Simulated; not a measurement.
Start of a relaxation of cubic perovskite BaTiO3, (001) cell (BaTiO3 held in this type, which need not be the stable form; untilted and non-polar, as the cell's symmetry holds it, where a distortion can lie lower):

```yaml
crystal:
  lattice:
    - [4.04000, 0.00000, 0.00000]
    - [0.00000, 4.04000, 0.00000]
    - [0.00000, 0.00000, 4.04000]
  atoms:
    - { symbol: Ba, position: [0.00000, 0.00000, 0.00000] }
    - { symbol: O, position: [0.50000, 0.50000, 0.00000] }
    - { symbol: Ti, position: [0.50000, 0.50000, 0.50000] }
    - { symbol: O, position: [0.50000, 0.00000, 0.50000] }
    - { symbol: O, position: [0.00000, 0.50000, 0.50000] }
```

Computed with PBE (plane waves to 420 eV, PAW). Spin–orbit coupling is left out; the runs are not spin-polarised. Its k-point mesh 8×8×8, Fermi–Dirac width 0.01 eV.

Held fixed: nothing of the cell; free forces relaxed under 0.01 eV/Å.

Problem. What does it relax into, and how much energy is released?

Solution. The energy falls by 0.008 eV, and the end has space group Pm-3m, which the start had and the run cannot lower.

```yaml
crystal:
  lattice:
    - [4.01929, 0.00000, 0.00000]
    - [0.00000, 4.01929, 0.00000]
    - [0.00000, 0.00000, 4.01929]
  atoms:
    - { symbol: Ba, position: [0.00000, 0.00000, 0.00000] }
    - { symbol: O, position: [0.50000, 0.50000, 0.00000] }
    - { symbol: Ti, position: [0.50000, 0.50000, 0.50000] }
    - { symbol: O, position: [0.50000, 0.00000, 0.50000] }
    - { symbol: O, position: [0.00000, 0.50000, 0.50000] }
```
